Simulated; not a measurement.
Take Al4C3 (space group R-3m, No. 166; a = 3.338 Å, c = 24.980 Å (hexagonal axes)) as the base. Axes: x lies along a and z along c of the hexagonal cell.

Now apply this change: tensor shear ε_xz = −2.20 % (engineering shear γ = -0.0440); the atoms relax in the strained cell.

Levels (PAW): PBEsol (420 eV, no SOC); r2SCAN (500 eV, without spin-orbit coupling).

The geometry is relaxed with PBEsol.

| Quantity | Result |
|---|---|
| PBEsol pressure | 0.08 GPa |
| PBEsol smallest direct gap | 1.87 eV |
| PBEsol band gap | 1.15 eV |

With r2SCAN at the same geometry, the pressure shrinks by 0.34 GPa, from 0.08 GPa to -0.26 GPa; the smallest direct gap grows by 0.46 eV (1.87 eV → 2.33 eV); the band gap goes up by 0.44 eV (1.15 eV → 1.59 eV).

Single points use the geometry relaxed with PBEsol. Their cutoffs differ, which shifts pressures a little. Gaps are read on the SCF mesh and a high-symmetry path. Stability against distortions was not tested.
